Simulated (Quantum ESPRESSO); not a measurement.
# Convergence study of the SCF threshold for TiAl (P4mm, 2 atoms in the cell)

```
CELL_PARAMETERS angstrom
      2.84415     0.00000     0.00000
      0.00000     2.84415     0.00000
      0.00000     0.00000     4.09035
ATOMIC_POSITIONS crystal
  Ti 0.00000 0.00000 0.01222
  Al 0.50000 0.50000 0.50000
```

Method of the run: PBE, SSSP 1.1.2 efficiency (PBE) pseudopotentials (plane waves; Quantum ESPRESSO).

Base settings: ecutwfc = 50 Ry; ecutrho = 400 Ry; occupations = smearing; smearing = gaussian; degauss = 0.0073499 Ry; potentials = {Ti: ti_pbe_v1.4.uspp.F.UPF, Al: Al.pbe-n-kjpaw_psl.1.0.0.UPF}; K_POINTS = automatic 7 7 5 0 0 0; conv_thr = 1e-09 Ry; mixing_beta = 0.3.

The mesh stays at the base's, so the ladder's end is converged at best in this setting alone.

Only quantities that move along the ladder and can be compared are tabulated.

The count of work is k-points × plane waves × bands × iterations; it is no time. 

The starting cell has typed, rounded lattice constants, without a prior relaxation at this level. Its lattice was rescaled by up to half a per cent. One atom was moved a little off its site on purpose. Spin polarisation is off.

Steps (conv_thr): 0.0073 Ry; 0.00073 Ry; 7.3e-05 Ry; 7.3e-06 Ry; 7.3e-07 Ry; 7.3e-08 Ry; 7.3e-09 Ry; 1e-09 Ry; 7.3e-10 Ry; 7.3e-12 Ry; 7.3e-14 Ry.

Q: What is the coarsest conv_thr that holds the forces within 0.005 eV/Å of the last step, with all finer ones?

A: 7.3e-05 Ry, at 0.39 of the last step's count of work; the step before is off by 0.008 eV/Å.

Q: What is the coarsest conv_thr that holds the free energy within 0.5 meV/atom of the last step, with all finer ones?

A: 7.3e-05 Ry, at 0.39 of the last step's count of work; the step before is off by 1.1 meV/atom.

```tsv
conv_thr	free energy less the last step's (meV/atom)	largest difference of a force vector from the last step's (eV/Å)	count of work / last
0.0073 Ry	1.09	0.008	0.22
0.00073 Ry	1.09	0.008	0.22
7.3e-05 Ry	0.23	0.004	0.39
7.3e-06 Ry	0.02	0.001	0.44
7.3e-07 Ry	0.00	0.000	0.50
7.3e-08 Ry	0.00	0.000	0.61
7.3e-09 Ry	0.00	0.000	0.67
1e-09 Ry	0.00	0.000	0.72
7.3e-10 Ry	0.00	0.000	0.72
7.3e-12 Ry	0.00	0.000	0.94
7.3e-14 Ry	0.00	0.000	1.0
```
